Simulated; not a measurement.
Input:

```yaml
crystal:
  lattice:
    - [-0.01943, 1.96399, 1.98563]
    - [2.03221, -0.05239, 2.01858]
    - [2.02039, 1.98513, -0.04057]
  atoms:
    - { symbol: H, position: [0.00000, 0.00000, 0.00000] }
    - { symbol: Li, position: [0.50000, 0.50000, 0.50000] }
```

No spin polarisation.

All numbers come from plane-wave PAW DFT at the PBE level (unnamed code 420 eV), without spin-orbit coupling. Γ-centred 14×14×14 mesh, Fermi–Dirac width 0.05 eV.

Predict the band gap and stress.


- Band gap: 2.82 eV
- Stress (xx, yy, zz, yz, xz, xy; compression positive): (-1.38, -0.17, -0.88, 1.77, 0.12, 0.72) GPa

The cells carry an imposed strain or load. No phonon test of stability was made. The cell was made from LiH in the rock salt structure (space group Fm-3m, No. 225) by this change: strain tensor (xx, yy, zz, yz, xz, xy) = (+1.62, −0.14, +0.94, −1.84, −0.19, −0.78) %.
